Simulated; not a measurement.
Structure of amorphous Si22O50H4 on bcc Mo (110) (periodic cell): Atoms 1 to 48 are the crystal's; the lateral cell is the crystal's, and c was relaxed. No test for moments was run.

```yaml
crystal:
  lattice:
    - [9.48245, 0.00000, 0.00000]
    - [0.00000, 8.94014, 0.00000]
    - [0.00000, 0.00000, 22.02735]
  atoms:
    - { symbol: Mo, position: [0.98273, 0.99211, 0.01994] }
    - { symbol: Mo, position: [0.14662, 0.24909, 0.01695] }
    - { symbol: Mo, position: [0.97776, 0.48711, 0.02387] }
    - { symbol: Mo, position: [0.13992, 0.72654, 0.01190] }
    - { symbol: Mo, position: [0.31810, 0.00270, 0.01925] }
    - { symbol: Mo, position: [0.48215, 0.23961, 0.02449] }
    - { symbol: Mo, position: [0.31762, 0.48502, 0.01951] }
    - { symbol: Mo, position: [0.49347, 0.73612, 0.01975] }
    - { symbol: Mo, position: [0.64790, 0.98966, 0.02265] }
    - { symbol: Mo, position: [0.81200, 0.22745, 0.01085] }
    - { symbol: Mo, position: [0.64538, 0.48576, 0.02567] }
    - { symbol: Mo, position: [0.81719, 0.73122, 0.02627] }
    - { symbol: Mo, position: [0.14484, 0.98587, 0.11562] }
    - { symbol: Mo, position: [0.98063, 0.23461, 0.11881] }
    - { symbol: Mo, position: [0.14823, 0.48971, 0.11773] }
    - { symbol: Mo, position: [0.97779, 0.73861, 0.11894] }
    - { symbol: Mo, position: [0.48012, 0.98653, 0.11942] }
    - { symbol: Mo, position: [0.31442, 0.23758, 0.11967] }
    - { symbol: Mo, position: [0.48169, 0.48936, 0.12070] }
    - { symbol: Mo, position: [0.31342, 0.73899, 0.11556] }
    - { symbol: Mo, position: [0.81236, 0.99224, 0.12045] }
    - { symbol: Mo, position: [0.64790, 0.23648, 0.12082] }
    - { symbol: Mo, position: [0.81255, 0.48284, 0.12101] }
    - { symbol: Mo, position: [0.64688, 0.73889, 0.11982] }
    - { symbol: Mo, position: [0.98137, 0.99039, 0.22019] }
    - { symbol: Mo, position: [0.14609, 0.23830, 0.21703] }
    - { symbol: Mo, position: [0.97443, 0.48593, 0.21864] }
    - { symbol: Mo, position: [0.14730, 0.73863, 0.21973] }
    - { symbol: Mo, position: [0.31306, 0.98720, 0.22056] }
    - { symbol: Mo, position: [0.47925, 0.23891, 0.22124] }
    - { symbol: Mo, position: [0.31492, 0.48980, 0.21948] }
    - { symbol: Mo, position: [0.47906, 0.73814, 0.22081] }
    - { symbol: Mo, position: [0.64842, 0.98845, 0.22411] }
    - { symbol: Mo, position: [0.81282, 0.24007, 0.22394] }
    - { symbol: Mo, position: [0.64545, 0.49008, 0.22427] }
    - { symbol: Mo, position: [0.81358, 0.73686, 0.22338] }
    - { symbol: Mo, position: [0.14145, 0.99243, 0.31528] }
    - { symbol: Mo, position: [0.97805, 0.23985, 0.32104] }
    - { symbol: Mo, position: [0.14858, 0.47900, 0.31101] }
    - { symbol: Mo, position: [0.98144, 0.74053, 0.31571] }
    - { symbol: Mo, position: [0.47265, 0.97852, 0.31748] }
    - { symbol: Mo, position: [0.31123, 0.23692, 0.31974] }
    - { symbol: Mo, position: [0.48031, 0.50165, 0.31798] }
    - { symbol: Mo, position: [0.30403, 0.74782, 0.32335] }
    - { symbol: Mo, position: [0.81301, 0.98430, 0.32555] }
    - { symbol: Mo, position: [0.64247, 0.24889, 0.32413] }
    - { symbol: Mo, position: [0.81551, 0.50317, 0.33116] }
    - { symbol: Mo, position: [0.64728, 0.74265, 0.32471] }
    - { symbol: Si, position: [0.39575, 0.96399, 0.76789] }
    - { symbol: Si, position: [0.91545, 0.62750, 0.83161] }
    - { symbol: Si, position: [0.64336, 0.67185, 0.58034] }
    - { symbol: Si, position: [0.17767, 0.77430, 0.48039] }
    - { symbol: Si, position: [0.04191, 0.45902, 0.72849] }
    - { symbol: Si, position: [0.88076, 0.44899, 0.59959] }
    - { symbol: Si, position: [0.37368, 0.01137, 0.51873] }
    - { symbol: Si, position: [0.18257, 0.21383, 0.81108] }
    - { symbol: Si, position: [0.81171, 0.10641, 0.58408] }
    - { symbol: Si, position: [0.25736, 0.49542, 0.41011] }
    - { symbol: Si, position: [0.14139, 0.44563, 0.91745] }
    - { symbol: Si, position: [0.72179, 0.18389, 0.86313] }
    - { symbol: Si, position: [0.32212, 0.35288, 0.49870] }
    - { symbol: Si, position: [0.21565, 0.72066, 0.69546] }
    - { symbol: Si, position: [0.88776, 0.63568, 0.48294] }
    - { symbol: Si, position: [0.47921, 0.96561, 0.89682] }
    - { symbol: Si, position: [0.95871, 0.98312, 0.80895] }
    - { symbol: Si, position: [0.95539, 0.91822, 0.67712] }
    - { symbol: Si, position: [0.33930, 0.59314, 0.57905] }
    - { symbol: Si, position: [0.64541, 0.93683, 0.67059] }
    - { symbol: Si, position: [0.68343, 0.90843, 0.48052] }
    - { symbol: Si, position: [0.63403, 0.49789, 0.82432] }
    - { symbol: O, position: [0.38361, 0.18576, 0.50195] }
    - { symbol: O, position: [0.58268, 0.55175, 0.75654] }
    - { symbol: O, position: [0.35672, 0.99205, 0.59241] }
    - { symbol: O, position: [0.79460, 0.86297, 0.69424] }
    - { symbol: O, position: [0.32613, 0.00013, 0.92725] }
    - { symbol: O, position: [0.50338, 0.50488, 0.87192] }
    - { symbol: O, position: [0.57294, 0.85945, 0.94302] }
    - { symbol: O, position: [0.75219, 0.61275, 0.85386] }
    - { symbol: O, position: [0.53023, 0.98015, 0.72120] }
    - { symbol: O, position: [0.91418, 0.54097, 0.76496] }
    - { symbol: O, position: [0.01946, 0.53503, 0.87623] }
    - { symbol: O, position: [0.81165, 0.23262, 0.92250] }
    - { symbol: O, position: [0.98621, 0.43844, 0.65761] }
    - { symbol: O, position: [0.25785, 0.68726, 0.42515] }
    - { symbol: O, position: [0.06945, 0.78522, 0.66388] }
    - { symbol: O, position: [0.80433, 0.05132, 0.82533] }
    - { symbol: O, position: [0.22486, 0.33861, 0.86321] }
    - { symbol: O, position: [0.09460, 0.30060, 0.75663] }
    - { symbol: O, position: [0.81403, 0.17860, 0.37522] }
    - { symbol: O, position: [0.67937, 0.08849, 0.63132] }
    - { symbol: O, position: [0.51692, 0.92250, 0.49730] }
    - { symbol: O, position: [0.94761, 0.02045, 0.61488] }
    - { symbol: O, position: [0.17533, 0.57287, 0.73445] }
    - { symbol: O, position: [0.45227, 0.88790, 0.83018] }
    - { symbol: O, position: [0.96236, 0.80348, 0.82337] }
    - { symbol: O, position: [0.32056, 0.12797, 0.78072] }
    - { symbol: O, position: [0.73944, 0.73647, 0.51757] }
    - { symbol: O, position: [0.31318, 0.41368, 0.56957] }
    - { symbol: O, position: [0.17048, 0.39258, 0.46551] }
    - { symbol: O, position: [0.06820, 0.87581, 0.94537] }
    - { symbol: O, position: [0.23516, 0.94524, 0.48301] }
    - { symbol: O, position: [0.00553, 0.76761, 0.47249] }
    - { symbol: O, position: [0.73636, 0.54637, 0.61584] }
    - { symbol: O, position: [0.22291, 0.68899, 0.54214] }
    - { symbol: O, position: [0.00076, 0.01029, 0.73712] }
    - { symbol: O, position: [0.94210, 0.53824, 0.54080] }
    - { symbol: O, position: [0.77502, 0.03276, 0.51763] }
    - { symbol: O, position: [0.08136, 0.08430, 0.84212] }
    - { symbol: O, position: [0.41288, 0.45003, 0.44734] }
    - { symbol: O, position: [0.69952, 0.32729, 0.81836] }
    - { symbol: O, position: [0.84156, 0.28272, 0.57587] }
    - { symbol: O, position: [0.59651, 0.80994, 0.62175] }
    - { symbol: O, position: [0.83337, 0.55248, 0.42406] }
    - { symbol: O, position: [0.47475, 0.16206, 0.37233] }
    - { symbol: O, position: [0.49973, 0.60957, 0.55209] }
    - { symbol: O, position: [0.71848, 0.87941, 0.41053] }
    - { symbol: O, position: [0.24503, 0.59141, 0.94015] }
    - { symbol: O, position: [0.56618, 0.12143, 0.88321] }
    - { symbol: O, position: [0.28240, 0.85210, 0.73628] }
    - { symbol: O, position: [0.33085, 0.65525, 0.64744] }
    - { symbol: H, position: [0.14484, 0.92630, 0.92277] }
    - { symbol: H, position: [0.41919, 0.44567, 0.86369] }
    - { symbol: H, position: [0.31251, 0.07666, 0.61235] }
    - { symbol: H, position: [0.65106, 0.53543, 0.72447] }
```

Method: PBE, scalar-relativistic without spin-orbit coupling (plane waves to 420 eV, PAW).

The film was packed at random, melted and quenched on the CHGNet potential while the crystal's atoms were held, annealed with the faces free, and all was then relaxed with DFT. O atoms were pushed apart under 1.9 Å during the dynamics, to hinder bonds among them. The hot cell started wider than the set density and was brought back towards it in steps. It is the lowest in DFT energy of 8 quenches. It is a model cell: composition and starting density were chosen by hand. No dispersion term was used.

Neighbours within Mo-Mo 3.04 Å, Mo-Si 2.74 Å, Mo-O 2.42 Å, Mo-H 2.04 Å, Si-Si 2.60 Å, Si-O 2.00 Å, Si-H 1.70 Å, O-O 1.58 Å, O-H 1.16 Å, H-H 0.90 Å count as bonded. Two cations that share two anions don't count as bonded, nor two that share one unless they lie closer than Mo-Mo 2.95 Å, Mo-Si 2.66 Å, Si-Si 2.38 Å.

**Question.** Which bonds join crystal and film, and how many per nm² of interface (two interfaces a cell)?

**Answer.** Mo-O: 18 (10.6 per nm²), Mo-Si: 1 (0.6 per nm²).

**Question.** Give the coordination and bond lengths of the film's atoms.

**Answer.** 
Mean coordination of Si by anions: 3.91 (2 with 3, 20 with 4); 1 close contacts or bonds to cations besides
Mean coordination of O: 2.16 (42 with 2, 8 with 3)
Mean coordination of H: 1.00 (4 with 1)
Mean Si-O bond: 1.646 Å (spread 0.042 Å, 86 counted)
Mean O-H bond: 0.976 Å (spread 0.008 Å, 4 counted)
Bond angle at Si: mean 109.3°, spread 5.7°
Bond angle at O: mean 125.3°, spread 24.0°

**Question.** How many Si atoms have 0, 1, 2, 3 and 4 or more oxygen neighbours?

**Answer.** 3: 2, 4: 20.
